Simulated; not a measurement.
Partial pair distribution functions of a relaxed model of amorphous Si$_{30}$N$_{41}$Y, broadened by 0.06 Å; density 3.00 g/cm³. Method: PBE, scalar-relativistic without spin-orbit coupling (plane waves to 420 eV, PAW).

The cell was made by melting and quenching with the CHGNet potential and then relaxed with DFT. N atoms were pushed apart under 1.9 Å during the dynamics, to hinder bonds among them. The hot cell started wider than the set density and was brought back towards it in steps. It is the lowest in DFT energy of 2 quenches. It is a model cell: composition and starting density were chosen by hand, and all elements were melted together. No dispersion term was used. Its density started from a set value of 3.06 and ended at 3.00 g/cm³. The quench (nominally 450 K/ps over its main leg) was far faster than any real one, so the model tends to hold more defects than a real film. Values belong to this one cell and scatter from quench to quench. The volume was free in the relaxation, at fixed shape. Stress components on the final sampling reach 3.7 GPa. Cycles of charging lowered its energy after that relaxation.

```csv
r (Å),g Si-N,g N-Y,g Si-Si,g N-N
1.45,0.00,0.00,0.00,0.00
1.55,0.33,0.00,0.00,0.00
1.65,4.86,0.00,0.00,0.00
1.75,10.53,0.00,0.00,0.00
1.85,4.55,0.00,0.00,0.00
1.95,0.61,0.00,0.00,0.00
2.05,0.11,0.17,0.00,0.00
2.15,0.05,2.00,0.00,0.00
2.25,0.00,3.77,0.04,0.01
2.35,0.01,6.17,0.70,0.22
2.45,0.06,2.77,1.24,0.85
2.55,0.02,0.19,1.16,1.20
2.65,0.00,0.00,0.75,1.99
2.75,0.01,0.02,0.67,2.79
2.85,0.07,0.55,1.41,2.72
2.95,0.22,1.42,2.08,2.58
3.05,0.39,1.30,2.88,2.14
3.15,0.44,0.33,2.78,1.46
3.25,0.70,0.08,1.72,1.00
3.35,0.86,0.79,0.87,0.59
3.45,1.17,0.53,0.71,0.49
3.55,1.37,0.02,0.32,0.46
3.65,1.35,0.06,0.24,0.54
3.75,1.45,1.09,0.34,0.56
3.85,1.80,1.85,0.63,0.65
3.95,1.85,0.89,0.59,0.54
4.05,1.58,0.82,0.58,0.63
4.15,1.50,1.22,0.61,0.87
4.25,1.35,0.40,0.77,0.80
4.35,1.33,1.47,1.01,0.93
4.45,1.12,2.36,1.32,0.90
4.55,1.05,1.28,0.99,0.94
4.65,0.97,1.18,1.22,1.03
```

Within 2.18 Å each Si has 4.00 N neighbours on average.
